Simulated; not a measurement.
The starting structures come from a database of crystals and need not be the phases stable at ambient conditions.

**Evanescent states of Au2S (Pn-3m, not sure to be the ambient phase, 6 atoms a cell, 24.4 Å³ an atom) along the normal of (110)**

These are r2SCAN (plane waves, PAW) values and carry that method's errors.

No gap correction and no spin-orbit coupling.

Energies count from the valence-band top; κ is the least over a 6×4 mesh across the current.

| E (eV) | κ (1/Å) | where |
|---|---|---|
| 0.07 | 0.061 | Γ |
| 0.20 | 0.101 | Γ |
| 0.33 | 0.125 | Γ |
| 0.46 | 0.141 | Γ |
| 0.58 | [?] | Γ |
| 0.71 | [?] | Γ |
| 0.84 | [?] | Γ |
| 0.97 | [?] | Γ |
| 1.10 | [?] | Γ |
| 1.24 | [?] | Γ |
| 1.36 | [?] | Γ |
| 1.50 | [?] | Γ |
| 1.62 | [?] | Γ |
| 1.75 | [?] | Γ |
| 1.89 | [?] | Γ |
| 2.02 | 0.123 | Γ |
| 2.15 | 0.104 | Γ |
| 2.27 | 0.078 | Γ |
| 2.40 | 0.027 | Γ |

Q: Some entries are withheld; supply them.

A: 
- 0.58, κ (1/Å): 0.153
- 0.71, κ (1/Å): 0.161
- 0.84, κ (1/Å): 0.167
- 0.97, κ (1/Å): 0.170
- 1.10, κ (1/Å): 0.171
- 1.24, κ (1/Å): 0.171
- 1.36, κ (1/Å): 0.168
- 1.50, κ (1/Å): 0.163
- 1.62, κ (1/Å): 0.157
- 1.75, κ (1/Å): 0.148
- 1.89, κ (1/Å): 0.137
